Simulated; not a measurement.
Cell and atoms of liquid or glassy (it is in mid-quench) Hf$_{10}$Si$_{10}$O$_{31}$N$_{6}$: The frame is taken from the quench, at a set temperature of 1485 K (mean kinetic temperature of the ramp that ends there 1938 K), run with the CHGNet potential and a short-range wall. O and N atoms were pushed apart under 1.9 Å during the dynamics, to hinder bonds among them. The volume is set by the preparation, not predicted. It is a model cell: composition and starting density were chosen by hand, and all elements were melted together. The stretch lasted under a few ps.

```xyz
57
Lattice="9.2684 0.0000 0.0000 0.0000 9.2684 0.0000 0.0000 0.0000 9.2684" Properties=species:S:1:pos:R:3 pbc="T T T"
Hf     0.0692     1.9536     5.5968
Hf     3.1226     2.1672     4.4405
Hf     4.2000     0.6912     0.0848
Hf     4.3648     6.2246     8.0333
Hf     6.3819     1.9981     3.8342
Hf     6.3535     8.5968     6.9856
Hf     0.2925     0.0705     8.6889
Hf     1.4648     4.7704     3.7649
Hf     0.2285     7.8795     5.0477
Hf     7.5820     5.1343     4.8964
Si     9.1271     0.2226     2.4233
Si     2.8115     9.0856     6.8690
Si     9.1739     3.5859     8.3529
Si     7.0734     1.8014     0.6792
Si     4.9104     5.1861     4.4155
Si     1.6156     2.4939     1.3272
Si     8.5316     4.3686     1.7904
Si     3.8538     6.5980     1.7839
Si     2.8289     3.0835     7.7682
Si     8.0528     6.2140     8.8774
O      7.4354     7.4409     5.3839
O      1.7401     7.9675     7.2083
O      4.6853     5.5949     0.6599
O      8.0826     2.0247     8.6158
O      2.9532     4.6782     7.8577
O      1.1558     2.8242     7.5777
O      3.4212     4.5057     4.5071
O      8.6961     4.0360     3.3683
O      7.5832     5.6098     1.0323
O      8.5291     7.6634     8.6916
O      3.7003     2.6862     6.3702
O      7.8218     0.4164     1.3246
O      3.7245     8.1046     0.9703
O      3.0472     2.5309     0.2496
O      6.5281     6.6165     8.1729
O      7.8008     3.3950     5.6436
O      0.0488     5.8712     5.1143
O      5.8857     4.0447     3.7665
O      2.6094     0.4284     5.2258
O      8.9489     0.2738     6.6371
O      6.1595     0.7606     8.7562
O      2.6398     1.0551     7.7950
O      2.3301     5.9507     2.3423
O      2.1474     2.8337     2.7570
O      0.5803     8.1823     3.0947
O      8.3952     4.8983     7.7885
O      7.4123     2.9565     1.8736
O      1.4756     3.2827     5.1634
O      4.8058     6.4632     3.2304
O      5.5391     5.4312     5.7912
O      6.0645     0.9977     5.8571
N      8.5128     1.1238     3.9670
N      0.9483     0.9175     1.2785
N      4.2944     8.3976     7.2798
N      5.2845     1.6524     1.4985
N      4.5965     1.9462     2.9133
N      0.6137     3.8179     0.8825
```

The numbers are results of PBE, scalar-relativistic without spin-orbit coupling (plane waves to 420 eV, PAW), not measurements. Sampling: the zone centre alone; Fermi-Dirac width 0.1 eV; no spin polarisation.

Question: What static pressure (without the ions' kinetic part) does the frame have on this sampling and cutoff?

Answer: -3.26 GPa

Question: Give the DFT forces beside those of the CHGNet potential, and the mean absolute difference of the components.

Answer: 
```json
[
 {"atom": "Hf1", "Fx": "-3.04", "Fy": "1.16", "Fz": "-0.92", "Fx CHGNet": "-2.30", "Fy CHGNet": "1.12", "Fz CHGNet": "-0.10"},
 {"atom": "Hf2", "Fx": "3.02", "Fy": "1.67", "Fz": "0.40", "Fx CHGNet": "1.83", "Fy CHGNet": "1.48", "Fz CHGNet": "2.13"},
 {"atom": "Hf3", "Fx": "0.54", "Fy": "-1.90", "Fz": "0.87", "Fx CHGNet": "0.02", "Fy CHGNet": "-1.33", "Fz CHGNet": "0.21"},
 {"atom": "Hf4", "Fx": "1.09", "Fy": "-1.08", "Fz": "0.91", "Fx CHGNet": "1.22", "Fy CHGNet": "-1.21", "Fz CHGNet": "0.73"},
 {"atom": "Hf5", "Fx": "0.97", "Fy": "0.20", "Fz": "1.65", "Fx CHGNet": "0.81", "Fy CHGNet": "0.33", "Fz CHGNet": "2.09"},
 {"atom": "Hf6", "Fx": "0.33", "Fy": "2.72", "Fz": "-1.68", "Fx CHGNet": "0.07", "Fy CHGNet": "2.12", "Fz CHGNet": "-1.78"},
 {"atom": "Hf7", "Fx": "-0.33", "Fy": "-0.04", "Fz": "-1.46", "Fx CHGNet": "-0.09", "Fy CHGNet": "-0.06", "Fz CHGNet": "-1.19"},
 {"atom": "Hf8", "Fx": "2.09", "Fy": "0.83", "Fz": "-0.23", "Fx CHGNet": "1.94", "Fy CHGNet": "0.61", "Fz CHGNet": "0.04"},
 {"atom": "Hf9", "Fx": "-2.14", "Fy": "1.41", "Fz": "1.51", "Fx CHGNet": "-2.18", "Fy CHGNet": "1.17", "Fz CHGNet": "1.39"},
 {"atom": "Hf10", "Fx": "-3.23", "Fy": "-0.08", "Fz": "0.97", "Fx CHGNet": "-3.20", "Fy CHGNet": "-0.20", "Fz CHGNet": "0.61"},
 {"atom": "Si11", "Fx": "-1.46", "Fy": "2.96", "Fz": "1.99", "Fx CHGNet": "-1.23", "Fy CHGNet": "2.42", "Fz CHGNet": "1.78"},
 {"atom": "Si12", "Fx": "1.71", "Fy": "-1.38", "Fz": "-4.42", "Fx CHGNet": "1.73", "Fy CHGNet": "-1.19", "Fz CHGNet": "-4.22"},
 {"atom": "Si13", "Fx": "-0.06", "Fy": "-2.01", "Fz": "2.83", "Fx CHGNet": "0.08", "Fy CHGNet": "-1.83", "Fz CHGNet": "2.13"},
 {"atom": "Si14", "Fx": "-3.10", "Fy": "-2.03", "Fz": "1.40", "Fx CHGNet": "-1.90", "Fy CHGNet": "-1.79", "Fz CHGNet": "0.72"},
 {"atom": "Si15", "Fx": "-4.45", "Fy": "-0.13", "Fz": "-5.24", "Fx CHGNet": "-4.18", "Fy CHGNet": "0.38", "Fz CHGNet": "-4.96"},
 {"atom": "Si16", "Fx": "1.25", "Fy": "-1.06", "Fz": "-1.97", "Fx CHGNet": "1.18", "Fy CHGNet": "-1.21", "Fz CHGNet": "-2.09"},
 {"atom": "Si17", "Fx": "-2.91", "Fy": "-1.81", "Fz": "-0.87", "Fx CHGNet": "-2.84", "Fy CHGNet": "-1.77", "Fz CHGNet": "-1.10"},
 {"atom": "Si18", "Fx": "0.19", "Fy": "-1.21", "Fz": "1.14", "Fx CHGNet": "0.38", "Fy CHGNet": "-1.33", "Fz CHGNet": "0.94"},
 {"atom": "Si19", "Fx": "1.44", "Fy": "-1.35", "Fz": "-1.53", "Fx CHGNet": "1.39", "Fy CHGNet": "-1.11", "Fz CHGNet": "-1.97"},
 {"atom": "Si20", "Fx": "-4.59", "Fy": "-2.15", "Fz": "-2.14", "Fx CHGNet": "-4.90", "Fy CHGNet": "-2.09", "Fz CHGNet": "-2.47"},
 {"atom": "O21", "Fx": "1.11", "Fy": "0.47", "Fz": "0.52", "Fx CHGNet": "0.91", "Fy CHGNet": "0.58", "Fz CHGNet": "0.57"},
 {"atom": "O22", "Fx": "-2.68", "Fy": "-0.89", "Fz": "-0.14", "Fx CHGNet": "-2.66", "Fy CHGNet": "-0.84", "Fz CHGNet": "-0.04"},
 {"atom": "O23", "Fx": "-1.94", "Fy": "1.94", "Fz": "-0.27", "Fx CHGNet": "-2.11", "Fy CHGNet": "2.01", "Fz CHGNet": "-0.26"},
 {"atom": "O24", "Fx": "3.17", "Fy": "3.17", "Fz": "-0.80", "Fx CHGNet": "3.19", "Fy CHGNet": "2.99", "Fz CHGNet": "-0.55"},
 {"atom": "O25", "Fx": "1.24", "Fy": "2.28", "Fz": "0.25", "Fx CHGNet": "1.01", "Fy CHGNet": "2.25", "Fz CHGNet": "0.51"},
 {"atom": "O26", "Fx": "-2.46", "Fy": "0.83", "Fz": "0.46", "Fx CHGNet": "-2.04", "Fy CHGNet": "0.78", "Fz CHGNet": "0.64"},
 {"atom": "O27", "Fx": "-0.40", "Fy": "0.60", "Fz": "-0.64", "Fx CHGNet": "-0.54", "Fy CHGNet": "0.39", "Fz CHGNet": "-0.98"},
 {"atom": "O28", "Fx": "1.40", "Fy": "2.53", "Fz": "0.73", "Fx CHGNet": "1.80", "Fy CHGNet": "2.87", "Fz CHGNet": "0.50"},
 {"atom": "O29", "Fx": "2.10", "Fy": "-1.75", "Fz": "1.99", "Fx CHGNet": "2.53", "Fy CHGNet": "-1.72", "Fz CHGNet": "2.09"},
 {"atom": "O30", "Fx": "2.78", "Fy": "2.82", "Fz": "0.38", "Fx CHGNet": "2.98", "Fy CHGNet": "2.71", "Fz CHGNet": "0.42"},
 {"atom": "O31", "Fx": "-0.29", "Fy": "0.13", "Fz": "1.52", "Fx CHGNet": "-0.28", "Fy CHGNet": "-0.05", "Fz CHGNet": "1.01"},
 {"atom": "O32", "Fx": "0.96", "Fy": "-1.78", "Fz": "0.70", "Fx CHGNet": "0.41", "Fy CHGNet": "-1.46", "Fz CHGNet": "0.74"},
 {"atom": "O33", "Fx": "0.30", "Fy": "-0.93", "Fz": "0.51", "Fx CHGNet": "0.29", "Fy CHGNet": "-0.64", "Fz CHGNet": "0.48"},
 {"atom": "O34", "Fx": "-1.42", "Fy": "1.07", "Fz": "-0.32", "Fx CHGNet": "-1.29", "Fy CHGNet": "0.84", "Fz CHGNet": "0.13"},
 {"atom": "O35", "Fx": "-1.83", "Fy": "0.06", "Fz": "-0.73", "Fx CHGNet": "-1.55", "Fy CHGNet": "0.22", "Fz CHGNet": "-0.75"},
 {"atom": "O36", "Fx": "1.06", "Fy": "-1.98", "Fz": "0.84", "Fx CHGNet": "0.91", "Fy CHGNet": "-1.49", "Fz CHGNet": "0.68"},
 {"atom": "O37", "Fx": "4.58", "Fy": "0.74", "Fz": "-0.66", "Fx CHGNet": "4.01", "Fy CHGNet": "0.37", "Fz CHGNet": "-0.50"},
 {"atom": "O38", "Fx": "1.87", "Fy": "0.48", "Fz": "0.48", "Fx CHGNet": "1.82", "Fy CHGNet": "-0.30", "Fz CHGNet": "0.11"},
 {"atom": "O39", "Fx": "-1.44", "Fy": "-1.92", "Fz": "1.61", "Fx CHGNet": "-0.78", "Fy CHGNet": "-1.46", "Fz CHGNet": "1.29"},
 {"atom": "O40", "Fx": "0.82", "Fy": "-0.79", "Fz": "0.95", "Fx CHGNet": "0.49", "Fy CHGNet": "-0.58", "Fz CHGNet": "0.46"},
 {"atom": "O41", "Fx": "-1.01", "Fy": "-0.72", "Fz": "-0.64", "Fx CHGNet": "-1.06", "Fy CHGNet": "-0.70", "Fz CHGNet": "-0.20"},
 {"atom": "O42", "Fx": "-1.02", "Fy": "0.89", "Fz": "2.71", "Fx CHGNet": "-0.73", "Fy CHGNet": "0.71", "Fz CHGNet": "2.89"},
 {"atom": "O43", "Fx": "1.14", "Fy": "0.54", "Fz": "-0.23", "Fx CHGNet": "0.97", "Fy CHGNet": "0.19", "Fz CHGNet": "-0.36"},
 {"atom": "O44", "Fx": "-0.82", "Fy": "1.51", "Fz": "1.54", "Fx CHGNet": "-0.46", "Fy CHGNet": "1.26", "Fz CHGNet": "1.40"},
 {"atom": "O45", "Fx": "-0.80", "Fy": "-0.51", "Fz": "0.20", "Fx CHGNet": "-0.89", "Fy CHGNet": "-0.18", "Fz CHGNet": "0.44"},
 {"atom": "O46", "Fx": "0.92", "Fy": "0.74", "Fz": "1.04", "Fx CHGNet": "0.99", "Fy CHGNet": "0.75", "Fz CHGNet": "1.59"},
 {"atom": "O47", "Fx": "0.71", "Fy": "0.79", "Fz": "-2.14", "Fx CHGNet": "-0.06", "Fy CHGNet": "0.21", "Fz CHGNet": "-1.96"},
 {"atom": "O48", "Fx": "-0.79", "Fy": "-0.89", "Fz": "-0.69", "Fx CHGNet": "-1.06", "Fy CHGNet": "-0.74", "Fz CHGNet": "-0.98"},
 {"atom": "O49", "Fx": "-0.38", "Fy": "-0.41", "Fz": "0.20", "Fx CHGNet": "-0.35", "Fy CHGNet": "-0.59", "Fz CHGNet": "0.30"},
 {"atom": "O50", "Fx": "1.44", "Fy": "1.74", "Fz": "3.43", "Fx CHGNet": "1.80", "Fy CHGNet": "1.63", "Fz CHGNet": "3.69"},
 {"atom": "O51", "Fx": "0.65", "Fy": "-0.89", "Fz": "-1.83", "Fx CHGNet": "0.79", "Fy CHGNet": "-1.28", "Fz CHGNet": "-1.73"},
 {"atom": "N52", "Fx": "1.20", "Fy": "-1.74", "Fz": "-2.31", "Fx CHGNet": "0.75", "Fy CHGNet": "-1.65", "Fz CHGNet": "-2.54"},
 {"atom": "N53", "Fx": "1.45", "Fy": "0.40", "Fz": "-1.00", "Fx CHGNet": "0.98", "Fy CHGNet": "0.58", "Fz CHGNet": "-0.80"},
 {"atom": "N54", "Fx": "2.01", "Fy": "-1.93", "Fz": "0.81", "Fx CHGNet": "1.79", "Fy CHGNet": "-1.41", "Fz CHGNet": "0.98"},
 {"atom": "N55", "Fx": "0.03", "Fy": "-0.30", "Fz": "2.25", "Fx CHGNet": "0.09", "Fy CHGNet": "0.26", "Fz CHGNet": "2.14"},
 {"atom": "N56", "Fx": "0.73", "Fy": "-1.59", "Fz": "-0.90", "Fx CHGNet": "1.19", "Fy CHGNet": "-1.44", "Fz CHGNet": "-1.49"},
 {"atom": "N57", "Fx": "-1.73", "Fy": "0.59", "Fz": "-2.99", "Fx CHGNet": "-1.69", "Fy CHGNet": "0.41", "Fz CHGNet": "-2.83"}
]
```
(forces in eV/Å)
Mean absolute difference 0.264 eV/Å against an r.m.s. DFT component of 1.68 eV/Å.
